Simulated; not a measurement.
Levels about the gap of amorphous Hf$_{18}$O$_{36}$Ti (55 atoms in a cell of 711 Å³, 8.96 g/cm³; zone centre alone, so wide bands show as single levels with stretches between that a denser mesh fills), at the geometry that PBE relaxed, where it gives 0.1 GPa on a denser mesh. The participation number counts the atoms over which a state spreads; weights are charges in smoothed Voronoi cells. The levels come from a single point, so bond lengths are those of that geometry. Method of the levels: PBE, scalar-relativistic without spin-orbit coupling. Sampling: the zone centre alone; Fermi-Dirac width 0.01 eV; collinear spin, started from moments on atoms (at the end a net moment of 0.0 μB, with unpaired spins of both signs, a broken-symmetry state; no other order was tried). The usual formal charges leave 4 electrons over, so the level spacing at the Fermi energy parts defect or band states and needn't be the band gap. In the spin-polarised cell the level spacing at the Fermi energy can part levels of unlike spin. At PBE the levels at the filled edge of the gap are localised (band-tail or defect states).

Preparation: random packing, a CHGNet melt and quench, and a DFT relaxation. O atoms were pushed apart under 1.9 Å during the dynamics, to hinder bonds among them. The hot cell started wider than the set density and was brought back towards it in steps. It is the lowest in DFT energy of 2 quenches. It is a model cell: composition and starting density were chosen by hand, and all elements were melted together. No dispersion term was used. Its density started from a set value of 8.96 and ended at 8.96 g/cm³. The quench (nominally 300 K/ps over its main leg) was far faster than any real one, so the model tends to hold more defects than a real film. One small periodic cell is one sample of the glass; other quenches scatter about these values. The volume was held where the preparation left it, at a PBE pressure of 0.1 GPa. Stress components on the final sampling reach 1.6 GPa. On a 2×2×2 Γ-centred mesh force components of up to 0.25 eV/Å stay, since the relaxation ran on the zone centre alone. Cycles of charging lowered its energy after that relaxation.

```
E - E(highest filled), eV  filling  spin  participation number        largest on  weight O  weight Hf  weight Ti
-------------------------  -------  ----  --------------------  ----------------  --------  ---------  ---------
-3.47                       filled    up                  10.8   O, 3 neighbours      0.95       0.05       0.00
-3.38                       filled    dn                  20.4   O, 3 neighbours      0.94       0.05       0.00
-3.38                       filled    up                  20.3   O, 3 neighbours      0.94       0.05       0.00
-0.55                       filled    up                   4.5  Ti, 6 neighbours      0.29       0.29       0.42
-0.37                       filled    dn                   8.7  Ti, 6 neighbours      0.34       0.39       0.27
-0.24                       filled    dn                  10.5  Hf, 6 neighbours      0.36       0.53       0.11
0.00                        filled    up                   3.7  Ti, 6 neighbours      0.27       0.22       0.51
0.56                         empty    dn                  19.0  Ti, 6 neighbours      0.39       0.46       0.15
0.66                         empty    up                  16.5  Hf, 6 neighbours      0.34       0.54       0.12
0.71                         empty    up                  16.0  Ti, 6 neighbours      0.38       0.43       0.19
0.79                         empty    dn                  18.2  Ti, 6 neighbours      0.35       0.48       0.17
0.87                         empty    up                  13.4  Ti, 6 neighbours      0.37       0.41       0.23
0.98                         empty    dn                  18.5  Ti, 6 neighbours      0.38       0.48       0.14
1.05                         empty    up                   7.9  Ti, 6 neighbours      0.29       0.38       0.33
```

Most localised among these is the filled level at +0.00 eV, on a Ti atom, which has 6 neighbours (O 1.98 Å, O 1.99 Å, O 2.11 Å, O 2.19 Å, O 2.31 Å, Hf 2.99 Å).
